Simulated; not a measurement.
The program is run on CrGe₂ (Fm-3m, 3 atoms in the cell), and the run fails. The aim is a self-consistent single point with DFT, PBEsol, plane waves, default PAW files made with PBE.

Cell that was meant: a = 4.1146 Å, b = 4.1146 Å, c = 4.1146 Å, α = 60.00°, β = 60.00°, γ = 60.00°.

Part of the input:

Input:
```yaml
    - [2.909484, 0.000000, 2.909484]
    - [2.909484, 2.909484, 0.000000]
  atoms:
    - { symbol: Cr, position_ang: [0.000000, 0.000000, 0.000000], spin: 3.0 }
    - { symbol: Ge, position_ang: [0.250000, 0.250000, 0.250000] }
    - { symbol: Ge, position_ang: [0.750001, 0.750001, 0.750001] }
kpoints:
  mp_grid: { grid: [8, 8, 8] }
hamiltonian:
```

The program printed (abridged):

```
SCF iter   1: F=—  HF=-9316.203206 eV  |F-HF|=—  |Δ(HF+E_count)|=         —  Δρ=4.39e-1 (↑2.38e-1 ↓4.39e-1)  dr2=1.91e2  dr2_m=5.86e0  M=0.194 μB ∫|m|=0.215 μB  β_m=0.30  ethr=3.10e-3  ⟨swp⟩=9.2  Hψ=22320  notcnv=0
Mixer restart at iter 1: flushing history
all-band conjugate gradients solve this SCF's bands
preconditioner: auto → Kerker (q_TF=auto, 2.657 Å⁻¹)
   [... lines left out ...]
SCF iter  24: F=—  HF=-9306.802679 eV  |F-HF|=—  |Δ(HF+E_count)|=   5.59e-9  S|Δr|=    0.00e0  Δρ=8.74e-6 (↑8.74e-6 ↓1.66e-6)  dr2=2.69e-8  dr2_m=8.31e-9  M=0.838 μB ∫|m|=0.864 μB  β_m=0.92  ethr=3.33e-11  ⟨swp⟩=10.2  Hψ=17848  notcnv=0
SCF iter  25: F=-9306.802679 eV  HF=-9306.802679 eV  |F-HF|=2.52e-9  |Δ(HF+E_count)|=  2.04e-10  S|Δr|=    0.00e0  Δρ=3.11e-6 (↑3.11e-6 ↓7.73e-7)  dr2=3.05e-9  dr2_m=1.33e-9  M=0.838 μB ∫|m|=0.864 μB  ethr=3.33e-11  ⟨swp⟩=10.1  Hψ=15820  notcnv=0
Error: refused after 25 iterations: one_centre_occupation = 3.71e0 (threshold 2.00e0); read on the Ge atom at site 1 (counted from 0), in its partial waves of l = 0. The loop had accepted its state. The figure is how many electrons the atom's PAW partial-wave expansion lays in one spin orbital inside its sphere. Of a state that the partial waves describe, at an atom whose sphere does not reach far into another's, it is at most what a level can hold: about one, and more with the corrected tetrahedra; the threshold leaves room over one. Most likely the run has filled a ghost state, a level that the dataset's projectors bind and the atom lacks (a dataset that is sound under one [...]
```

Problem. What caused this, and what should be changed?

Solution. The fault is this: fractional positions typed under position_ang. Numbers meant as fractions of the cell vectors were read as lengths, or the reverse, so the atoms sit in the wrong places. To fix it, make label and numbers agree, by changing either. The run ended without a result after 25 iterations.

The sound input it was made from differs as follows (other fixes are possible):
```diff
-    - { symbol: Cr, position_ang: [0.000000, 0.000000, 0.000000], spin: 3.0 }
-    - { symbol: Ge, position_ang: [0.250000, 0.250000, 0.250000] }
-    - { symbol: Ge, position_ang: [0.750001, 0.750001, 0.750001] }
+    - { symbol: Cr, position: [0.000000, 0.000000, 0.000000], spin: 3.0 }
+    - { symbol: Ge, position: [0.250000, 0.250000, 0.250000] }
+    - { symbol: Ge, position: [0.750000, 0.750000, 0.750000] }
```

With that input, the run converged in 15 iterations: free energy E − TS (on the zero of these files) -11855.4221 eV; Fermi level (on the code's own zero) 12.79 eV; pressure 4.10 GPa; size of the cell's spin moment 2.93 μB (DFT, PBEsol, plane waves, default PAW files made with PBE).

On the sound input: the starting cell was generated: these elements placed on a structure prototype, without a prior relaxation; it need not be a known phase or ordering of this composition. Its lattice was rescaled by a random factor within 2.5 % of one. With one magnetic atom in the cell only a parallel order is possible. With a pressure of about 4 GPa the cell is away from its equilibrium volume at this level. The program's pressure includes its estimate of the finite-basis (Pulay) stress.
